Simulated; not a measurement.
# Effect of two layers a cell, second shifted by a/√3 one way, start P-3m1 on PtSe2

Consider PtSe₂ in the CdI2 type structure (space group P-3m1, No. 164; a = 3.7724 Å, c = 4.8183 Å; layered).

One thing is altered: the layers are restacked (two layers a cell, second shifted by a/√3 one way, start P-3m1; a/√3 is a third of the long diagonal of a hexagonal layer's cell, and shifts in brackets are in units of the in-plane vectors) and relaxed.

The values are results of PBE-D3(BJ), without spin-orbit coupling, not measurements. Settings: 14×14×4 k-points, 0.05 eV Fermi–Dirac smearing, for the changed cell.

```tsv
quantity	base	changed	shift
volume per atom	19.79 Å³	23.20 Å³	+3.41 Å³
density	9.87 g/cm³	8.42 g/cm³	-1.45 g/cm³
shortest interatomic distance	2.526 Å	2.515 Å	-0.011 Å
energy relative to the base (σ→0) (to 0.01 eV only: unlike meshes or grids)	0.00 eV/atom	+0.07 eV/atom	+0.07 eV/atom
band gap	zero	0.32 eV	–
gap character (in this cell's own zone, which can be folded)	–	indirect, K–Γ (80 % along) → A–L (50 % along)	–
```

Final structure:

```
CELL_PARAMETERS angstrom
      3.71032     0.00000     0.00000
     -1.85516     3.21323     0.00000
      0.00000     0.00000    11.67550
ATOMIC_POSITIONS crystal
  Se 0.33333 0.66667 0.12416
  Pt 0.66667 0.33333 0.23705
  Se 0.00000 0.00000 0.35034
  Se 0.00000 0.00000 0.64966
  Pt 0.33333 0.66667 0.76295
  Se 0.66667 0.33333 0.87584
```

Cost of the whole job for the changed cell (relaxation, final SCF and bands): very roughly 9 core-minutes.

With Pt present, leaving out spin-orbit coupling can change the band edges. Stability against distortions was not tested. The final runs are not spin-polarised. A zero or small gap of PtSe2 can be the functional's error rather than a property of the material.
